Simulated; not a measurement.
# Effect of biaxial strain +2.00 %, plane normal [001], relaxed out of plane on Li2Se

Consider Li₂Se in the anti-fluorite structure (space group Fm-3m, No. 225; a = 6.006 Å). Axes: x, y, z lie along the cube axes.

It is then changed as follows: biaxial strain +2.00 %, plane normal [001], relaxed out of plane (Cartesian); in-plane vectors clamped, the third vector and the atoms free.

All numbers come from PBE (plane waves to 420 eV, PAW, without spin-orbit coupling). Γ-centred 10×10×10 mesh, Fermi–Dirac width 0.05 eV.

Shortest interatomic distance: 2.627 Å (base 2.601 Å)
Energy relative to the base (free energy F): +3.3 meV/atom
Band gap: 2.87 eV (base 2.98 eV)
Gap character: indirect, Γ → M
Smallest direct gap: 3.19 eV (base 3.38 eV)
Electron mass: 0.60 mₑ along k, 0.33 mₑ across (at X) (base 0.63 mₑ along k, 0.32 mₑ across (at X))
Hole mass: 0.36 mₑ out of plane, 0.82 mₑ in plane (at Γ)
Valence-band top at Γ (three highest levels, from the VBM): 0.00, -0.09, -0.09 eV (base 0.00, 0.00, 0.00 eV)
Out-of-plane strain: -1.00 %
Ratio −ε⊥/ε∥: 0.50
Mean in-plane stress (compression positive): -1.4 GPa

Effective masses come from finite differences of ±0.01 Å⁻¹. Along k means along the line from Γ to the band edge. Whether these cells are dynamically stable was not tested. Labels are those of the standard path for the cell's own space group.

The program is a code for electronic structure.
